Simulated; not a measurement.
Base system: Ta in the bcc (W type) structure (space group Im-3m, No. 229; a = 3.320 Å; relaxed with 0.1 eV smearing). Axes: x, y, z lie along the cube axes.

The values are results of DFT with PBE, PAW potentials and a 420 eV plane-wave cutoff, without spin-orbit coupling, not measurements.

Strains are applied to the cell and any free atomic positions relax.

One change was made to it. Results:

```json
[
 {"quantity": "pressure (mean of the normal stresses, compression positive)", "base": "0.0 GPa", "after": "0.0 GPa"},
 {"quantity": "energy relative to the base (free energy F)", "base": "0 meV/atom", "after": "+1.2 meV/atom"},
 {"quantity": "shortest interatomic distance", "base": "2.876 Å", "after": "2.859 Å"}
]
```

Question: Which of these changes matches the shifts?
A. tensor shear ε_xy = +0.86 %
B. tensor shear ε_xy = +0.29 %
C. tensor shear ε_xy = +2.00 %
D. tensor shear ε_xy = +1.71 %

Answer: A, tensor shear ε_xy = +0.86 %. For comparison, the shortest interatomic distance in the other runs: tensor shear ε_xy = +2.00 % gives 2.837 Å; tensor shear ε_xy = +0.29 % gives 2.870 Å; tensor shear ε_xy = +1.71 % gives 2.843 Å.

No phonon test of stability was made. The final runs are not spin-polarised.
